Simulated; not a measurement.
The reference is P in the black-P type structure (space group Cmce, No. 64; a = 3.302 Å, b = 10.691 Å, c = 4.467 Å). Axes: x, y, z lie along a, b, c of the conventional cell.

All numbers come from r2SCAN+rVV10 (PAW; 500 eV plane waves; scalar-relativistic without spin-orbit coupling).

One change was made to it. Results:

| quantity | base | after |
|---|---|---|
| stress (xx, yy, zz, yz, xz, xy; compression positive) | – | (0.00, 0.01, 0.01, -0.03, 0.00, 0.00) GPa |
| largest internal atomic displacement | – | 0.014 Å |
| band gap (uncertain: the edges found look like a band crossing or inverted bands) | under 0.05 eV | under 0.05 eV |
| gap character | – | direct at Y₂ |
| space group | Cmce (No. 64) | C2/m (No. 12) |

### Question
Which change produced these results?
(A) biaxial strain +0.48 %, plane normal [001]
(B) tensor shear ε_yz = +0.69 %
(C) biaxial strain −3.48 %, plane normal [001]

### Answer
B, tensor shear ε_yz = +0.69 %. For comparison, the space group in the other runs: biaxial strain +0.48 %, plane normal [001] gives Cmce (No. 64); biaxial strain −3.48 %, plane normal [001] gives Cmce (No. 64).

Relaxations keep the symmetry of their start, so a distortion to a lower symmetry or another phase is not found. Whether a small gap is open or closed can change with the level of theory. Labels are those of the standard path for the cell's own space group.
